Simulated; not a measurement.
Cell of (MgO)3/(ZnO)7 rock salt (110) superlattice on ZnO (ZnO held in this type, which need not be the stable form), with its geometry taken from a PBE run:

```xyz
20
Lattice="3.0618 0.0000 0.0000 0.0000 4.3300 0.0000 0.0000 0.0000 15.1769" Properties=species:S:1:pos:R:3 pbc="T T T"
Mg     0.0000     0.0000    -0.0183
O      0.0000     2.1650     0.0162
Mg     1.5309     2.1650     1.4840
O      1.5309     0.0000     1.4840
Mg     0.0000     0.0000     2.9863
O      0.0000     2.1650     2.9518
Zn     1.5309     2.1650     4.4869
O      1.5309     0.0000     4.4634
Zn     0.0000     0.0000     6.0067
O      0.0000     2.1650     6.0129
Zn     1.5309     2.1650     7.5435
O      1.5309     0.0000     7.5397
Zn     0.0000     0.0000     9.0725
O      0.0000     2.1650     9.0725
Zn     1.5309     2.1650    10.6014
O      1.5309     0.0000    10.6052
Zn     0.0000     0.0000    12.1382
O      0.0000     2.1650    12.1320
Zn     1.5309     2.1650    13.6580
O      1.5309     0.0000    13.6815
```

Method: HSE06 with spin-orbit coupling (plane waves to 420 eV, PAW).  Its k-point mesh 6×4×1, Fermi–Dirac width 0.01 eV. HSE06 ran on meshes of its own (6×4×1); its edges and gaps are taken over the mesh and over extra points off it, mostly where PBE has its edges.

Problem. Give the plane-averaged electrostatic potential energy of an electron along the normal (the smooth PAW potential), about its mean over the cell.

Solution. (z (Å), V (eV)): (0.000, -4.48); (0.141, -3.73); (0.281, -1.82); (0.422, 0.62); (0.562, 2.91); (0.703, 4.34); (0.843, 3.93); (0.984, 1.97); (1.124, -0.48); (1.265, -2.78); (1.405, -4.21); (1.546, -4.29); (1.686, -3.01); (1.827, -0.78); (1.967, 1.69); (2.108, 3.75); (2.248, 4.40); (2.389, 3.14); (2.529, 0.91); (2.670, -1.54); (2.811, -3.55); (2.951, -4.47); (3.092, -3.96); (3.232, -2.21); (3.373, 0.25); (3.513, 2.68); (3.654, 4.01); (3.794, 3.55); (3.935, 1.85); (4.075, -0.08); (4.216, -1.78); (4.356, -2.92); (4.497, -3.20); (4.637, -2.56); (4.778, -1.16); (4.918, 0.71); (5.059, 2.62); (5.199, 3.67); (5.340, 3.39); (5.481, 1.90); (5.621, -0.07); (5.762, -1.77); (5.902, -2.89); (6.043, -3.14); (6.183, -2.46); (6.324, -1.01); (6.464, 0.88); (6.605, 2.78); (6.745, 3.81); (6.886, 3.39); (7.026, 1.76); (7.167, -0.22); (7.307, -1.89); (7.448, -2.94); (7.588, -3.09); (7.729, -2.33); (7.870, -0.84); (8.010, 1.08); (8.151, 2.91); (8.291, 3.77); (8.432, 3.21); (8.572, 1.52); (8.713, -0.44); (8.853, -2.06); (8.994, -3.02); (9.134, -3.07); (9.275, -2.22); (9.415, -0.66); (9.556, 1.28); (9.696, 3.05); (9.837, 3.78); (9.977, 3.08); (10.118, 1.32); (10.258, -0.62); (10.399, -2.18); (10.540, -3.05); (10.680, -3.01); (10.821, -2.06); (10.961, -0.44); (11.102, 1.52); (11.242, 3.25); (11.383, 3.84); (11.523, 2.97); (11.664, 1.12); (11.804, -0.80); (11.945, -2.32); (12.085, -3.11); (12.226, -2.97); (12.366, -1.95); (12.507, -0.29); (12.647, 1.67); (12.788, 3.27); (12.928, 3.71); (13.069, 2.81); (13.210, 0.96); (13.350, -0.95); (13.491, -2.43); (13.631, -3.18); (13.772, -3.00); (13.912, -1.95); (14.053, -0.30); (14.193, 1.62); (14.334, 3.38); (14.474, 4.05); (14.615, 2.92); (14.755, 0.56); (14.896, -1.94); (15.036, -3.81)
